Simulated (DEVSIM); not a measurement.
Device: TiN/Ta2O5/p-GaAs capacitor, at 300 K.

Layer 1 from the left is Ta2O5, thickness (nm) 29.0. Layer 2 from the left is GaAs, thickness (nm) 1700, Na (cm⁻³) 1.5e17.

Metal gate on the left, work function 4.7 eV. Fixed charge at the semiconductor interface 3.6e10 cm⁻² (in units of +e); no interface traps.

This is a model device: material constants are rounded textbook-type values typed into the input, and sizes, dopings and lifetimes were drawn at random. Values at 300 K.

Ta2O5: gap (eV) 4.4, affinity (eV) 3.3, permittivity 24. GaAs: gap (eV) 1.424, affinity (eV) 4.07, permittivity 12.9, Nc (cm⁻³) 4.7e17, Nv (cm⁻³) 9e18.

Model (solved in DEVSIM): 1D Poisson equation in equilibrium, Boltzmann statistics, complete ionisation; no quantum confinement or tunnelling. Metal contacts follow the ideal Schottky-Mott rule: no Fermi-level pinning, no interface dipoles.

Question: What does the simulation give for the flat-band voltage, the minimum of the low-frequency capacitance?

Answer: flat-band voltage -0.70 V; minimum of the low-frequency capacitance 0.0963 μF/cm².
